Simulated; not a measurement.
**A computed series for SnO: pressure series**

Base system: SnO (space group P4/nmm, No. 129; a = 3.837 Å, c = 4.759 Å; layered, stacked along the Cartesian z axis).

Cell and atoms are relaxed at each pressure.

All numbers come from an electronic-structure code, PBE-D3(BJ), PAW, cutoff 420 eV, no spin-orbit coupling.

```
case                band gap  shortest interatomic distance
----------------  ----------  -----------------------------
base                    zero                        2.241 Å
pressure −1 GPa   (withheld)                     (withheld)
pressure 0.3 GPa        zero                        2.239 Å
pressure 0.7 GPa        zero                        2.237 Å
pressure 1.5 GPa        zero                        2.232 Å
pressure 3 GPa          zero                        2.224 Å
pressure 5 GPa          zero                        2.214 Å
pressure 7.5 GPa        zero                        2.203 Å
pressure 10 GPa         zero                        2.193 Å
```

Some entries are withheld; estimate them.


- pressure −1 GPa, band gap: 0.21 eV
- pressure −1 GPa, shortest interatomic distance: 2.248 Å

Load acts through the strain it causes; cell and atoms are relaxed under it. No phonon test of stability was made. No other phases were tried under pressure. All final runs are without spin polarisation. A zero or small gap of SnO can be the functional's error rather than a property of the material.
